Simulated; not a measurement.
**Short convergence ladders for a (001) slab of TaS2 (cut from a parent of space group no. 164; 6 atoms in the cell)**

```yaml
crystal:
  lattice:
    - [3.39301, 0.00000, 0.00000]
    - [-1.69650, 2.93843, 0.00000]
    - [0.00000, 0.00000, 23.22679]
  atoms:
    - { symbol: Ta, position: [0.00000, 0.00000, 0.36683] }
    - { symbol: S, position: [0.66667, 0.33333, 0.30138] }
    - { symbol: S, position: [0.33333, 0.66667, 0.43227] }
    - { symbol: Ta, position: [0.00000, 0.00000, 0.63318] }
    - { symbol: S, position: [0.66667, 0.33333, 0.56773] }
    - { symbol: S, position: [0.33333, 0.66667, 0.69862] }
```

Base method: PBEsol, default PAW files made with PBE (plane waves).

Base settings: basis.ecutwfc = 420 eV; kpoints.mp_grid.grid = 10 10 1; hamiltonian.xc = pbesol; hamiltonian.pseudopotentials = {kind: paw} (the program's default PAW files); scf.occupations.method = gaussian; scf.occupations.width = 0.1 eV.

The count of work is k-points × plane waves × bands × iterations; it is no time. 

**The vacuum**

The mesh stays at the base's, so the ladder's end is converged at best in this setting alone.

Only quantities that move along the ladder and can be compared are tabulated.

| vacuum between outermost atoms (Å) | free energy less the last step's (meV/atom) | largest difference of a force vector from the last step's (eV/Å) | count of work / last |
|---|---|---|---|
| 3.0 | -3.20 | 0.025 | 0.31 |
| 4.0 | 0.04 | 0.010 | 0.34 |
| 5.0 | 0.34 | 0.003 | 0.36 |
| 6.0 | 0.15 | 0.001 | 0.39 |
| 7.0 | 0.06 | 0.000 | 0.41 |
| 8.0 | 0.02 | 0.000 | 0.44 |
| 10.0 | 0.00 | 0.000 | 0.49 |
| 12.0 | 0.00 | 0.000 | 0.54 |
| 14.0 | 0.00 | 0.000 | 0.59 |
| 17.0 | 0.00 | 0.000 | 0.67 |
| 20.0 | 0.00 | 0.000 | 0.74 |
| 25.0 | 0.00 | 0.000 | 0.87 |
| 30.0 | 0.00 | 0.000 | 1.0 |

Smallest vacuum between outermost atoms (Å) that holds the free energy within 2 meV/atom of the last step, with all finer ones: 4.0, at 0.34 of the last step's count of work; the step before is off by 3.2 meV/atom.

Smallest vacuum between outermost atoms (Å) that holds the forces within 0.005 eV/Å of the last step, with all finer ones: 5.0, at 0.36 of the last step's count of work; the step before is off by 0.010 eV/Å.

**The k-point mesh**

Only quantities that move along the ladder and can be compared are tabulated.

| kpoints.mp_grid.grid | free energy less the last step's (meV/atom) | largest difference of a force vector from the last step's (eV/Å) | count of work / last |
|---|---|---|---|
| 2 2 1 | 381.80 | 0.743 | 0.034 |
| 3 3 1 | 29.06 | 0.060 | 0.045 |
| 4 4 1 | -16.50 | 0.061 | 0.047 |
| 5 5 1 | -8.32 | 0.119 | 0.067 |
| 6 6 1 | 9.09 | 0.113 | 0.082 |
| 7 7 1 | 10.99 | 0.034 | 0.094 |
| 8 8 1 | 6.24 | 0.030 | 0.12 |
| 10 10 1 | -1.49 | 0.005 | 0.14 |
| 11 11 1 | -1.75 | 0.019 | 0.16 |
| 13 13 1 | 0.29 | 0.005 | 0.25 |
| 15 15 1 | 0.30 | 0.004 | 0.32 |
| 18 18 1 | -0.09 | 0.004 | 0.44 |
| 21 21 1 | -0.07 | 0.001 | 0.56 |
| 24 24 1 | 0.04 | 0.001 | 0.72 |
| 29 29 1 | 0.00 | 0.000 | 1.0 |

Coarsest kpoints.mp_grid.grid that holds the free energy within 2 meV/atom of the last step, with all finer ones: 10 10 1, at 0.14 of the last step's count of work; the step before is off by 6.2 meV/atom.

**The plane-wave cutoff**

The mesh stays at the base's, so the ladder's end is converged at best in this setting alone.

Only quantities that move along the ladder and can be compared are tabulated.

```tsv
basis.ecutwfc	free energy less the last step's (meV/atom)	largest difference of a force vector from the last step's (eV/Å)	count of work / last
210 eV	463.87	0.003	0.14
250 eV	99.44	0.034	0.17
295 eV	17.84	0.012	0.21
355 eV	2.84	0.002	0.27
420 eV	0.58	0.000	0.36
505 eV	0.26	0.000	0.47
630 eV	0.05	0.000	0.65
840 eV	0.00	0.000	1.0
```

Coarsest basis.ecutwfc that holds the forces within 0.01 eV/Å of the last step, with all finer ones: 355 eV, at 0.27 of the last step's count of work; the step before is off by 0.012 eV/Å.

Coarsest basis.ecutwfc that holds the free energy within 2 meV/atom of the last step, with all finer ones: 420 eV, at 0.36 of the last step's count of work; the step before is off by 2.8 meV/atom.

On the base run: the starting cell comes from a database of computed structures (which also holds hypothetical and non-ambient phases and stackings), without a prior relaxation at this level. The slab is cut from that crystal, and its faces are unrelaxed. Its lattice was rescaled by up to half a per cent. Spin polarisation is off.

Keys are those of the program.
